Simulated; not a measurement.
Step 5 of a relaxation of a melt-quenched model of amorphous Si₂₄O₃₆. It is a model cell: composition and starting density were chosen by hand, and all elements were melted together.

```
CELL_PARAMETERS angstrom
      9.17017     0.15101     0.03738
      0.15101     9.86033    -0.20861
      0.03738    -0.20861     9.69573
ATOMIC_POSITIONS crystal
  Si 0.43025 0.69706 0.27940
  Si 0.58840 0.75069 0.01606
  Si 0.42967 0.51508 0.90287
  Si 0.94147 0.44606 0.51321
  Si 0.02295 0.91557 0.01298
  Si 0.04240 0.14927 0.07995
  Si 0.19417 0.27013 0.34791
  Si 0.47728 0.39703 0.20974
  Si 0.79312 0.93456 0.66946
  Si 0.90661 0.98141 0.46307
  Si 0.69055 0.07926 0.32596
  Si 0.24816 0.15888 0.82733
  Si 0.72795 0.19002 0.10266
  Si 0.94664 0.65422 0.73184
  Si 0.13965 0.69760 0.17658
  Si 0.86947 0.82109 0.17630
  Si 0.75154 0.20720 0.85095
  Si 0.21535 0.02437 0.54902
  Si 0.48397 0.35103 0.72614
  Si 0.93765 0.38737 0.81092
  Si 0.50498 0.83383 0.53573
  Si 0.15515 0.52853 0.89878
  Si 0.49834 0.04936 0.02695
  Si 0.59655 0.52544 0.49154
  O  0.50934 0.41010 0.56916
  O  0.36795 0.07200 0.91242
  O  0.34294 0.34926 0.30174
  O  0.57165 0.90283 0.95962
  O  0.55882 0.63125 0.89833
  O  0.62206 0.92522 0.61657
  O  0.89620 0.25519 0.10329
  O  0.73133 0.73428 0.11069
  O  0.16942 0.84130 0.10752
  O  0.84012 0.78771 0.72773
  O  0.09795 0.67088 0.81853
  O  0.97585 0.70216 0.24481
  O  0.45207 0.72485 0.12022
  O  0.06396 0.38154 0.40147
  O  0.08126 0.94713 0.47042
  O  0.93888 0.34084 0.63991
  O  0.63275 0.31686 0.19787
  O  0.81199 0.05561 0.78817
  O  0.76823 0.48545 0.46277
  O  0.84693 0.54021 0.80407
  O  0.32526 0.27807 0.73969
  O  0.54482 0.67113 0.56975
  O  0.50715 0.81682 0.36643
  O  0.99246 0.59443 0.57504
  O  0.84910 0.13050 0.41137
  O  0.61434 0.23659 0.74345
  O  0.25927 0.67456 0.30343
  O  0.34741 0.90990 0.56556
  O  0.52037 0.54290 0.32152
  O  0.43628 0.44111 0.05649
  O  0.12958 0.21539 0.94348
  O  0.14682 0.56669 0.06777
  O  0.16761 0.06775 0.70751
  O  0.24402 0.16118 0.46394
  O  0.80772 0.90037 0.33328
  O  0.14803 0.18579 0.21151
```

These are PBE, scalar-relativistic without spin-orbit coupling (plane waves to 420 eV, PAW) values and carry that method's errors. Sampling: the zone centre alone; Fermi-Dirac width 0.02 eV; no spin polarisation.

Q: Predict the force on each atom.

A: 
```json
[
 {"atom": "Si1", "Fx": "0.01", "Fy": "0.11", "Fz": "-0.06"},
 {"atom": "Si2", "Fx": "-0.09", "Fy": "0.02", "Fz": "-0.07"},
 {"atom": "Si3", "Fx": "-0.03", "Fy": "-0.39", "Fz": "-0.35"},
 {"atom": "Si4", "Fx": "-0.02", "Fy": "-0.03", "Fz": "0.00"},
 {"atom": "Si5", "Fx": "0.09", "Fy": "-0.05", "Fz": "0.01"},
 {"atom": "Si6", "Fx": "-0.01", "Fy": "0.14", "Fz": "0.20"},
 {"atom": "Si7", "Fx": "-0.08", "Fy": "0.09", "Fz": "0.07"},
 {"atom": "Si8", "Fx": "0.09", "Fy": "-0.09", "Fz": "0.07"},
 {"atom": "Si9", "Fx": "0.06", "Fy": "0.20", "Fz": "-0.22"},
 {"atom": "Si10", "Fx": "-0.27", "Fy": "-0.13", "Fz": "0.07"},
 {"atom": "Si11", "Fx": "0.17", "Fy": "0.14", "Fz": "-0.35"},
 {"atom": "Si12", "Fx": "-0.13", "Fy": "-0.16", "Fz": "-0.01"},
 {"atom": "Si13", "Fx": "-0.04", "Fy": "-0.07", "Fz": "0.52"},
 {"atom": "Si14", "Fx": "-0.19", "Fy": "0.19", "Fz": "-0.11"},
 {"atom": "Si15", "Fx": "-0.06", "Fy": "-0.03", "Fz": "0.15"},
 {"atom": "Si16", "Fx": "-0.21", "Fy": "0.18", "Fz": "0.20"},
 {"atom": "Si17", "Fx": "0.21", "Fy": "0.22", "Fz": "-0.27"},
 {"atom": "Si18", "Fx": "-0.02", "Fy": "-0.11", "Fz": "-0.01"},
 {"atom": "Si19", "Fx": "0.02", "Fy": "0.26", "Fz": "0.18"},
 {"atom": "Si20", "Fx": "-0.55", "Fy": "-0.08", "Fz": "-0.16"},
 {"atom": "Si21", "Fx": "0.12", "Fy": "-0.04", "Fz": "0.15"},
 {"atom": "Si22", "Fx": "0.41", "Fy": "0.71", "Fz": "0.14"},
 {"atom": "Si23", "Fx": "-0.36", "Fy": "-0.32", "Fz": "-0.15"},
 {"atom": "Si24", "Fx": "0.18", "Fy": "0.22", "Fz": "0.13"},
 {"atom": "O25", "Fx": "-0.08", "Fy": "0.00", "Fz": "-0.09"},
 {"atom": "O26", "Fx": "0.52", "Fy": "0.04", "Fz": "-0.23"},
 {"atom": "O27", "Fx": "0.01", "Fy": "-0.17", "Fz": "0.02"},
 {"atom": "O28", "Fx": "0.03", "Fy": "0.02", "Fz": "0.04"},
 {"atom": "O29", "Fx": "-0.30", "Fy": "0.15", "Fz": "0.04"},
 {"atom": "O30", "Fx": "-0.04", "Fy": "-0.04", "Fz": "0.08"},
 {"atom": "O31", "Fx": "0.26", "Fy": "-0.33", "Fz": "-0.13"},
 {"atom": "O32", "Fx": "0.19", "Fy": "0.03", "Fz": "0.07"},
 {"atom": "O33", "Fx": "0.03", "Fy": "0.07", "Fz": "-0.10"},
 {"atom": "O34", "Fx": "0.15", "Fy": "0.09", "Fz": "0.03"},
 {"atom": "O35", "Fx": "0.08", "Fy": "-0.47", "Fz": "0.03"},
 {"atom": "O36", "Fx": "0.03", "Fy": "0.04", "Fz": "0.01"},
 {"atom": "O37", "Fx": "-0.26", "Fy": "-0.10", "Fz": "0.13"},
 {"atom": "O38", "Fx": "0.00", "Fy": "-0.02", "Fz": "-0.02"},
 {"atom": "O39", "Fx": "0.02", "Fy": "0.07", "Fz": "-0.17"},
 {"atom": "O40", "Fx": "0.37", "Fy": "0.06", "Fz": "0.01"},
 {"atom": "O41", "Fx": "-0.21", "Fy": "0.10", "Fz": "-0.02"},
 {"atom": "O42", "Fx": "-0.06", "Fy": "0.13", "Fz": "0.15"},
 {"atom": "O43", "Fx": "-0.12", "Fy": "-0.20", "Fz": "0.01"},
 {"atom": "O44", "Fx": "0.03", "Fy": "-0.35", "Fz": "0.15"},
 {"atom": "O45", "Fx": "-0.04", "Fy": "-0.23", "Fz": "0.15"},
 {"atom": "O46", "Fx": "-0.02", "Fy": "-0.07", "Fz": "-0.20"},
 {"atom": "O47", "Fx": "0.17", "Fy": "0.02", "Fz": "-0.03"},
 {"atom": "O48", "Fx": "0.10", "Fy": "0.14", "Fz": "-0.04"},
 {"atom": "O49", "Fx": "-0.13", "Fy": "0.16", "Fz": "0.07"},
 {"atom": "O50", "Fx": "0.06", "Fy": "0.15", "Fz": "0.20"},
 {"atom": "O51", "Fx": "-0.08", "Fy": "-0.21", "Fz": "-0.06"},
 {"atom": "O52", "Fx": "-0.06", "Fy": "0.00", "Fz": "-0.02"},
 {"atom": "O53", "Fx": "0.02", "Fy": "0.02", "Fz": "0.02"},
 {"atom": "O54", "Fx": "0.03", "Fy": "0.12", "Fz": "0.14"},
 {"atom": "O55", "Fx": "-0.08", "Fy": "0.21", "Fz": "-0.16"},
 {"atom": "O56", "Fx": "-0.16", "Fy": "-0.27", "Fz": "-0.08"},
 {"atom": "O57", "Fx": "-0.02", "Fy": "0.02", "Fz": "-0.02"},
 {"atom": "O58", "Fx": "0.17", "Fy": "0.07", "Fz": "0.03"},
 {"atom": "O59", "Fx": "0.04", "Fy": "-0.05", "Fz": "-0.08"},
 {"atom": "O60", "Fx": "0.02", "Fy": "-0.13", "Fz": "-0.05"}
]
```
(forces in eV/Å)
